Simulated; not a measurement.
The reference is InSb in the zinc blende structure (space group F-43m, No. 216; a = 6.6351 Å). Axes: x, y, z lie along the cube axes.

All numbers come from DFT with PBE, PAW potentials and a 420 eV plane-wave cutoff, no SOC.

Strains are applied to the cell and any free atomic positions relax; under biaxial strain the out-of-plane vector relaxes too.

One change was made to it. Results:

```csv
quantity,base,after
volume per atom,36.51 Å³,36.29 Å³
energy relative to the base (free energy F),0 meV/atom,+0.3 meV/atom
"pressure (mean of the normal stresses, compression positive)",0.0 GPa,0.2 GPa
```

Which change produced these results?
(A) biaxial strain −0.83 %, plane normal [111], relaxed out of plane
(B) biaxial strain −1.25 %, plane normal [111], relaxed out of plane
(C) biaxial strain −0.42 %, plane normal [111], relaxed out of plane

C, biaxial strain −0.42 %, plane normal [111], relaxed out of plane. For comparison, the volume per atom in the other runs: biaxial strain −0.83 %, plane normal [111], relaxed out of plane gives 36.08 Å³; biaxial strain −1.25 %, plane normal [111], relaxed out of plane gives 35.86 Å³.

Stability against distortions was not tested. The final runs are not spin-polarised.
